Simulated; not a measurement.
Starting structure for the (100) surface of silicon, 2 pairs of surface atoms bonded, B on one of 4 surface atoms (three bonds, no cap there), H on every dangling bond elsewhere (bottom of the slab: built like the top, H on every dangling bond, free).

```xyz
47
Lattice="7.7357 0.0000 0.0000 0.0000 7.7357 0.0000 0.0000 0.0000 31.5000" Properties=species:S:1:pos:R:3 pbc="T T T"
Si     0.0000     0.7795     9.5963
Si     0.0000     3.0883     9.5963
Si     3.8679     0.7795     9.5963
Si     3.8679     3.0883     9.5963
Si     1.9339     3.8679    10.9638
Si     1.9339     0.0000    10.9638
Si     5.8018     3.8679    10.9638
Si     5.8018     0.0000    10.9638
Si     1.9339     1.9339    12.3312
Si     1.9339     5.8018    12.3312
Si     5.8018     1.9339    12.3312
Si     5.8018     5.8018    12.3312
Si     3.8679     5.8018    13.6987
Si     3.8679     1.9339    13.6987
Si     0.0000     5.8018    13.6987
Si     0.0000     1.9339    13.6987
Si     3.8679     3.8679    15.0662
Si     3.8679     0.0000    15.0662
Si     0.0000     3.8679    15.0662
Si     0.0000     0.0000    15.0662
Si     5.8018     0.0000    16.4338
Si     5.8018     3.8679    16.4338
Si     1.9339     0.0000    16.4338
Si     1.9339     3.8679    16.4338
Si     5.8018     5.8018    17.8013
Si     5.8018     1.9339    17.8013
Si     1.9339     5.8018    17.8013
Si     1.9339     1.9339    17.8013
Si     0.0000     1.9339    19.1688
Si     0.0000     5.8018    19.1688
Si     3.8679     1.9339    19.1688
Si     3.8679     5.8018    19.1688
Si     0.0000     0.0000    20.5362
Si     0.0000     3.8679    20.5362
Si     3.8679     0.0000    20.5362
Si     3.8679     3.8679    20.5362
B      1.9339     3.0883    21.9037
Si     1.9339     0.7795    21.9037
Si     5.8018     3.0883    21.9037
Si     5.8018     0.7795    21.9037
H      0.0000     0.3708     8.1738
H      0.0000     3.4971     8.1738
H      3.8679     0.3708     8.1738
H      3.8679     3.4971     8.1738
H      1.9339     0.3708    23.3262
H      5.8018     3.4971    23.3262
H      5.8018     0.3708    23.3262
```

Computed with PBE (plane waves to 420 eV, PAW).

Slab: 47 atoms, 15.2 Å thick at the start with caps and adatoms; k 4x4x1, smearing 0.025 eV, dipole-corrected; 8 atoms held, the rest relaxed; held to the start's symmetry, so lower structures may exist; no spin, no spin-orbit, no U. Held atoms (counted from 1): 17, 18, 19, 20, 21, 22, 23, 24.

Problem. Which atoms move most when this structure relaxes, how far, and what energy is gained?

Solution. the energy falls by 3.78 eV; 2 B–Si bonds formed. It is one candidate, not shown to be the stable structure of the face. Moves over a fifth of the largest (Å, atoms counted from 1):

```json
[
 {"atom": "B37", "Δx": "0.00", "Δy": "-0.09", "Δz": "-0.74"},
 {"atom": "H45", "Δx": "0.00", "Δy": "0.35", "Δz": "-0.20"},
 {"atom": "Si38", "Δx": "0.00", "Δy": "0.19", "Δz": "-0.26"},
 {"atom": "H47", "Δx": "0.00", "Δy": "-0.20", "Δz": "-0.18"},
 {"atom": "H41", "Δx": "0.00", "Δy": "-0.17", "Δz": "0.16"},
 {"atom": "H42", "Δx": "0.00", "Δy": "0.18", "Δz": "0.16"},
 {"atom": "H43", "Δx": "0.00", "Δy": "-0.17", "Δz": "0.16"},
 {"atom": "H44", "Δx": "0.00", "Δy": "0.18", "Δz": "0.16"},
 {"atom": "H46", "Δx": "0.00", "Δy": "0.12", "Δz": "-0.20"},
 {"atom": "Si39", "Δx": "0.00", "Δy": "0.00", "Δz": "-0.19"},
 {"atom": "Si40", "Δx": "0.00", "Δy": "-0.10", "Δz": "-0.17"},
 {"atom": "Si34", "Δx": "0.12", "Δy": "-0.13", "Δz": "0.04"},
 {"atom": "Si36", "Δx": "-0.12", "Δy": "-0.13", "Δz": "0.04"},
 {"atom": "Si1", "Δx": "0.00", "Δy": "-0.05", "Δz": "0.14"},
 {"atom": "Si2", "Δx": "0.00", "Δy": "0.05", "Δz": "0.14"},
 {"atom": "Si3", "Δx": "0.00", "Δy": "-0.05", "Δz": "0.14"},
 {"atom": "Si4", "Δx": "0.00", "Δy": "0.05", "Δz": "0.14"}
]
```

Path of the relaxation:

```tsv
step	E − E_final (eV)	largest force component (eV/Å)
1	3.781	3.450
2	1.695	2.827
3	0.618	1.358
4	0.122	0.306
5	0.007	0.123
6	0.001	0.042
7	0.000	0.015
```
